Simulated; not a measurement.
Step 1 of the relaxation of Be interstitial in zinc-blende InAs, charge 0: positions (Å) and forces (eV/Å). Method: PBE, PAW (plane waves to 420 eV). 2×2×2 shifted k-points, no spin polarisation. The relaxation began from host sites, with small random moves. Other starts of this defect can end lower.

```
65
Lattice="12.3714 0.0000 0.0000 0.0000 0.0000 -12.3714 0.0000 12.3714 0.0000" Properties=species:S:1:pos:R:3:forces:R:3 pbc="T T T"
In     0.0060    -0.0016     0.0065   -0.0810   -0.0473   -0.0311
In    -0.0465     3.1209    -3.0674   -0.1746   -0.1040   -0.0688
In     3.0535     3.1142    -0.0399    0.2132   -0.1497    0.6288
In     3.1143     0.0129    -3.0383   -0.4611   -0.6257   -0.6318
As     1.4950     4.6242    -1.5194    0.5052   -0.0135   -0.6532
As     1.5146     1.5945    -4.6226    0.5322    0.0873    0.4806
As     4.5963     1.5096    -1.5665    0.1212    0.8584    0.0667
As     4.6091     4.6016    -4.6749    0.1032   -0.0212    0.9395
In    -0.0066     6.1851     0.0061   -0.2973    0.3102    0.3259
In     0.0089     9.2778    -3.0937   -0.1338   -0.0106    0.0028
In     3.0899     9.2723     0.0058    0.0674   -0.0163   -0.0222
In     3.0481     6.1990    -3.1305    0.2335   -0.0159    0.2926
As     1.5512    10.8174    -1.5456   -0.0297    0.0700    0.0361
As     1.5428     7.7250    -4.6435   -0.1157    0.1515   -0.1542
As     4.6453     7.7272    -1.5508   -0.1844   -0.0878   -0.0965
As     4.6378    10.8337    -4.6408   -0.0721    0.0921    0.0546
In    -0.0016    -0.0015    -6.1944   -0.2197   -0.1837   -0.1118
In     0.0022     3.0946    -9.2871   -0.0964   -0.0016    0.0872
In     3.1380     3.0783    -6.1490   -0.4873   -0.1040   -0.7340
In     3.0955     0.0016    -9.2701    0.0054   -0.0779   -0.0682
As     1.5526     4.6371    -7.7383    0.0840   -0.1394    0.1733
As     1.5385     1.5421   -10.8243    0.1380    0.0586   -0.0698
As     4.6395     1.5438    -7.7235    0.0506    0.0259   -0.0637
As     4.6413     4.6480   -10.8245   -0.0824   -0.1380   -0.2021
In    -0.0013     6.1768    -6.1863    0.0045    0.0138   -0.1026
In     0.0078     9.2801    -9.2744    0.0053   -0.0163   -0.0368
In     3.0970     9.2813    -6.1932   -0.0280    0.0377   -0.0029
In     3.0898     6.1802    -9.2850   -0.0016    0.1344    0.0544
As     1.5411    10.8320    -7.7304    0.0842   -0.0208    0.0243
As     1.5495     7.7345   -10.8331   -0.0365   -0.0582    0.0536
As     4.6373     7.7405    -7.7296    0.0062   -0.1283   -0.0292
As     4.6399    10.8190   -10.8316   -0.0540    0.0785    0.0433
In     6.1861     0.0019     0.0088    0.2618   -0.2516    0.1831
In     6.2282     3.0582    -3.0685   -0.0688    0.2148   -0.0791
In     9.2851     3.0927     0.0061   -0.0356   -0.0231   -0.0069
In     9.2728     0.0065    -3.0953    0.0701   -0.1173   -0.0365
As     7.7374     4.6463    -1.5448   -0.0501   -0.0619    0.0624
As     7.7258     1.5525    -4.6370    0.0729   -0.1119   -0.0837
As    10.8257     1.5495    -1.5548   -0.0422   -0.1073    0.1340
As    10.8311     4.6375    -4.6330   -0.1022    0.0969   -0.0700
In     6.1850     6.1943    -0.0026    0.0232   -0.0102    0.0475
In     6.1780     9.2823    -3.0956    0.0845    0.0106   -0.0047
In     9.2760     9.2699     0.0010    0.0357    0.1172   -0.0168
In     9.2857     6.1836    -3.0879   -0.0041    0.1146   -0.0532
As     7.7365    10.8276    -1.5538   -0.0677    0.0099    0.0483
As     7.7281     7.7283    -4.6322    0.0288    0.0040   -0.0148
As    10.8256     7.7330    -1.5375    0.0574   -0.0255   -0.0839
As    10.8254    10.8178    -4.6447    0.0183    0.0832    0.0630
In     6.1913     0.0043    -6.1913   -0.0340   -0.0490    0.0361
In     6.1883     3.1000    -9.2833   -0.0077   -0.0358    0.0393
In     9.2781     3.0940    -6.1768    0.0191    0.0127   -0.0979
In     9.2724    -0.0048    -9.2740    0.0311    0.0462   -0.0030
As     7.7368     4.6348    -7.7383   -0.0243    0.0140    0.0749
As     7.7309     1.5548   -10.8219   -0.0156   -0.0325   -0.0399
As    10.8206     1.5459    -7.7243    0.0188    0.0547   -0.0531
As    10.8178     4.6342   -10.8269    0.0458    0.0513    0.0323
In     6.1942     6.1842    -6.1880    0.1560    0.1965   -0.2048
In     6.1826     9.2861    -9.2747   -0.0077   -0.0668   -0.0487
In     9.2758     9.2827    -6.1932   -0.0257   -0.0590    0.0683
In     9.2715     6.1899    -9.2823    0.0896   -0.0209    0.0366
As     7.7232    10.8255    -7.7308    0.0602    0.0018   -0.0129
As     7.7404     7.7340   -10.8280   -0.1081    0.0299    0.0537
As    10.8296     7.7397    -7.7306   -0.0424   -0.0676   -0.0240
As    10.8263    10.8230   -10.8163   -0.0412   -0.0129   -0.0510
Be     3.0788     3.0345    -3.0911    0.0052    0.0365   -0.0798
```

The cell's energy here lies 0.44 eV above the relaxed end, reached after 4 steps.
